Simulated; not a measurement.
# BeSe: response to strain

The reference is BeSe in the zinc blende structure (space group F-43m, No. 216; a = 5.1776 Å). Axes: x, y, z lie along the cube axes.

Strains are applied to the cell and any free atomic positions relax.

Computed with plane-wave PAW DFT at the PBE level (unnamed code 420 eV), no SOC.

Notes on the quantities. energy relative to the base: free energy F; pressure: mean of the normal stresses, compression positive.

```csv
case,band gap,shortest interatomic distance,energy relative to the base,pressure
base,2.67 eV,2.242 Å,0 meV/atom,0.01 GPa
tensor shear ε_xy = +0.57 %,2.63 eV,2.237 Å,(withheld),0.01 GPa
tensor shear ε_xy = +1.71 %,2.51 eV,2.227 Å,+4.2 meV/atom,0.07 GPa
tensor shear ε_xy = +0.29 %,2.65 eV,2.239 Å,+0.1 meV/atom,0.01 GPa
tensor shear ε_xy = +1.14 %,2.57 eV,2.232 Å,+1.9 meV/atom,0.03 GPa
tensor shear ε_xy = +0.86 %,2.60 eV,2.234 Å,(withheld),0.02 GPa
tensor shear ε_xy = +1.43 %,2.54 eV,2.230 Å,+2.9 meV/atom,0.05 GPa
tensor shear ε_xy = +2.00 %,2.47 eV,2.225 Å,+5.7 meV/atom,(withheld)
```

Problem. Some entries are withheld; estimate them.

Solution. 
- tensor shear ε_xy = +0.57 %, energy relative to the base: +0.5 meV/atom
- tensor shear ε_xy = +0.86 %, energy relative to the base: +1.1 meV/atom
- tensor shear ε_xy = +2.00 %, pressure: 0.09 GPa

Stability against distortions was not tested.
